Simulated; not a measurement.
Take SiS$_{2}$ in the 2H-MoS2 type structure (space group P6_3/mmc, No. 194; a = 3.210 Å, c = 11.767 Å; a hypothetical phase, not in the database extracts checked; layered, stacked along the Cartesian z axis) as the base.

(Cell as relaxed with PBE-D3(BJ).)

Levels (PAW): PBE-D3(BJ) (420 eV, no spin-orbit coupling); r2SCAN+rVV10 (500 eV, spin-orbit coupling left out).

Each level relaxes its own structure.

```json
[
 {"base": "volume per atom", "PBE-D3(BJ)": "17.50 Å³", "r2SCAN+rVV10": "18.23 Å³"},
 {"base": "lattice parameter a", "PBE-D3(BJ)": "3.210 Å", "r2SCAN+rVV10": "3.224 Å"},
 {"base": "band gap", "PBE-D3(BJ)": "zero", "r2SCAN+rVV10": "zero"}
]
```

It is then changed as follows: the layers are restacked (two layers a cell, second turned by 180° and shifted by a/√3 one way, start P6_3/mmc; a/√3 is a third of the long diagonal of a hexagonal layer's cell, and shifts in brackets are in units of the in-plane vectors) and relaxed.

```json
[
 {"quantity": "band gap", "PBE-D3(BJ)": "zero", "r2SCAN+rVV10": "0.24 eV"},
 {"quantity": "lattice parameter a", "PBE-D3(BJ)": "3.209 Å", "r2SCAN+rVV10": "3.221 Å"},
 {"quantity": "energy relative to the base (σ→0)", "PBE-D3(BJ)": "+0.03 eV/atom", "r2SCAN+rVV10": "+0.02 eV/atom"}
]
```

They disagree on the band gap; PBE-D3(BJ)'s lattice parameter a lies 0.012 Å below r2SCAN+rVV10's (0.4 %). Neither level is exact; r2SCAN+rVV10 is the comparison here, not a measurement.

Stability against distortions was not tested. All final runs are without spin polarisation. Gaps under 0.05 eV, about the width of the smearing, are given as zero. The zero or small gap of SiS2 can change with the level of theory.
